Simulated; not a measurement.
**Defect calculation: Mo_W in bcc W**

These are PBE, PAW (plane waves to 420 eV) values and carry that method's errors. Cell and caveats: 54-site cell; 4×4×4 shifted k-points; start: the W site; no spin–orbit coupling; finite-size errors of tenths of an eV; the relaxation kept the symmetry of the starting site.

Neighbours after relaxation, in Å: of the Mo atom: W 2.76, W 2.76, W 2.76, W 2.76, W 2.76, W 2.76, W 2.76, W 2.76 (the shell may go on).

Formation energies E_f are those of the neutral cell. Chemical conditions: host crystal and elements as references (Δμ(W) = 0.00 eV, Δμ(Mo) = 0.00 eV; Mo taken from its element, since no compound that bounds it was computed at this level; only phases computed here count, gases as isolated molecules at 0 K). Reference phases: Mo: bcc Mo, W: bcc W.

| charge | moment (μB) | point group | largest move off a lattice site (Å) | E_f, host crystal and elements as references (eV) |
|---|---|---|---|---|
| 0 | not spin-polarised | Oh | 0.00 | -0.01 |

Point groups are those of the whole cell at tolerances of 0.03 and 0.1 Å ("near" where only the looser one holds); none is given for unsettled states.

All states together cost very roughly 8 core-minutes.
